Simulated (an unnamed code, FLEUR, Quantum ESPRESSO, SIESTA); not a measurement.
**One structure in several programs: ScCuO2 (P6_3/mmc, 8 atoms in the cell)**

Self-consistent single point.

```
ScCuO2
1.0
    3.22138     0.00000     0.00000
   -1.61069     2.78980     0.00000
    0.00000     0.00000    11.38010
Sc Cu O
2 2 4
Direct
  0.00000   0.00000   0.00000
  0.00000   0.00000   0.50000
  0.66667   0.33333   0.75000
  0.33333   0.66667   0.25000
  0.33333   0.66667   0.41034
  0.66667   0.33333   0.58966
  0.66667   0.33333   0.91034
  0.33333   0.66667   0.08966
```

Shared settings, as the unnamed code writes them: kpoints.mp_grid.grid = 5 5 2; scf.occupations.method = fermi_dirac; scf.occupations.width = 0.05 eV. Potentials and cutoffs stand in the table.

```tsv
code	model	pressure (GPa)	largest force (eV/Å)	gap on the mesh (eV)	cutoff
unnamed code	LDA (PW92), PAW files made with PBE	-8.56	0.077	2.434	420 eV
Quantum ESPRESSO	LDA (PZ), GBRV 1.5 ultrasoft (LDA) pseudopotentials	-7.96	0.008	2.400	50 Ry
SIESTA	LDA PW92, numerical atomic orbitals DZP, PseudoDojo LDA standard norm-conserving potentials (rewritten from UPF to PSML)	-9.34	0.303	2.483	grid 400 Ry
FLEUR	LDA (Perdew-Zunger), all-electron FLAPW (FLEUR), scalar-relativistic valence	–	–	2.421	Kmax 4.7 1/bohr
```

A dash marks a value that a program does not give, or that is left out as unsure.

Gaps are read on the mesh. Another mesh or the band path gives a smaller gap, so these values are not converged in the mesh.

The spread over the programs that give each value: pressure within 1.38 GPa; largest force within 0.295 eV/Å; gap on the mesh within 0.083 eV.

SIESTA uses small atom-centred bases, whose incompleteness enters pressures, forces and empty levels differently from a plane-wave cutoff. FLEUR treats all electrons, but the usual bases taken here (sphere radii, linearisation, local orbitals, empty states) were not tested for convergence, so the values are no reference for the others. The unnamed code's pressure is given at a fixed set of plane waves, as the other plane-wave codes print theirs; with its correction for the finite basis it is -8.14 GPa (the shift of 0.42 GPa shows how far the cutoff is from converged). The same LDA comes in different parametrisations, which differ slightly. In the pressure, SIESTA (by 1.07) lies more than 1 GPa from the median of the plane-wave programs. In the force vectors, SIESTA (by 0.337) lies more than 0.08 eV/Å from the median of the plane-wave programs.

On the base mesh (11 11 3) the same programs gave: the unnamed code pressure -8.55 GPa, gap on the mesh 2.372 eV; Quantum ESPRESSO pressure -7.96 GPa, gap on the mesh 2.338 eV; FLEUR gap on the mesh 2.364 eV; SIESTA pressure -9.34 GPa, gap on the mesh 2.401 eV.

The pressures hardly change between the two meshes, but every gap is smaller on the base mesh, so the mesh still matters for the gap: the table compares the programs at equal settings.

The starting cell comes from a database of computed structures (which also holds hypothetical and non-ambient phases and stackings), without a prior relaxation at this level.

Left out of this page: CP2K (on another mesh).

Keys are those of the unnamed code.
